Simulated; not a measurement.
Levels about the gap of amorphous alumina (Al₄₀O₆₀) (100 atoms in a cell of 1084 Å³, 3.12 g/cm³; zone centre alone, so wide bands show as single levels with stretches between that a denser mesh fills), at the geometry that PBE relaxed, where it gives 0.0 GPa on a denser mesh. The participation number counts the atoms over which a state spreads; weights are charges in smoothed Voronoi cells. The levels come from a single point, so bond lengths are those of that geometry. Method of the levels: PBE, scalar-relativistic without spin-orbit coupling. Sampling: the zone centre alone; Fermi-Dirac width 0.02 eV; no spin polarisation. At PBE the levels at the filled edge of the gap are localised (band-tail or defect states), and the nearest spread-out levels lie 3.8 eV apart at the zone centre.

A CHGNet melt-quench gave the starting glass, which DFT then relaxed. O atoms were pushed apart under 1.9 Å during the dynamics, to hinder bonds among them. The hot cell started wider than the set density and was brought back towards it in steps. It is the lowest in DFT energy of 2 quenches. It is a model cell: composition and starting density were chosen by hand, and all elements were melted together. No dispersion term was used. Its density started from a set value of 3.05 and ended at 3.12 g/cm³. The quench (nominally 100 K/ps over its main leg) was far faster than any real one, so the model tends to hold more defects than a real film. A cell of this size samples the disorder only roughly. Volume and shape were free in the relaxation.

```csv
"E - E(highest filled), eV",filling,participation number,largest on,weight O,weight Al
-0.53,filled,14.0,"O, 2 neighbours",0.95,0.05
-0.49,filled,17.6,"O, 2 neighbours",0.95,0.05
-0.46,filled,18.4,"O, 2 neighbours",0.95,0.05
-0.40,filled,9.8,"O, 3 neighbours",0.95,0.05
-0.32,filled,13.5,"O, 2 neighbours",0.95,0.05
-0.23,filled,6.8,"O, 3 neighbours",0.96,0.04
0.00,filled,4.8,"O, 3 neighbours",0.95,0.05
3.23,empty,84.5,"O, 3 neighbours",0.59,0.41
5.21,empty,34.6,"Al, 4 neighbours",0.60,0.40
5.26,empty,44.2,"Al, 4 neighbours",0.61,0.39
5.42,empty,55.3,"Al, 4 neighbours",0.62,0.38
5.44,empty,48.6,"Al, 4 neighbours",0.62,0.38
5.51,empty,51.7,"Al, 5 neighbours",0.61,0.39
5.76,empty,65.6,"O, 3 neighbours",0.63,0.37
```

Most localised among these is the filled level at +0.00 eV, on a O atom, which has 3 neighbours (Al 1.86 Å, Al 1.88 Å, Al 1.90 Å).
